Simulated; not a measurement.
Seebeck coefficient (μV/K, mean over directions) of p-type Si (Fd-3m) against carrier density, PBEsol, rigid bands. Computed gap 0.46 eV; densities at which minority carriers matter at this gap, or further valleys turn the trend, are left out. Conductivity mass 0.32 mₑ (harmonic mean over directions), N_v = 3.4e19 cm⁻³ at 300 K.

```tsv
hole density	300 K
1e17 cm⁻³	(withheld)
1e18 cm⁻³	516
3e18 cm⁻³	421
1e19 cm⁻³	319
3e19 cm⁻³	(withheld)
1e20 cm⁻³	139
3e20 cm⁻³	76
1e21 cm⁻³	(withheld)
```

### Question
What belongs in the gaps?

### Answer

- 1e17 cm⁻³, 300 K: 714
- 3e19 cm⁻³, 300 K: 229
- 1e21 cm⁻³, 300 K: 36

Rigid bands with a gap fixed in temperature, one relaxation time for all states, no polarons or phonon drag, and whether or not such doping can be reached. Spin-orbit coupling is left out; where it splits the top of the valence band, N_v and the p-type Seebeck coefficient come out somewhat high without it.
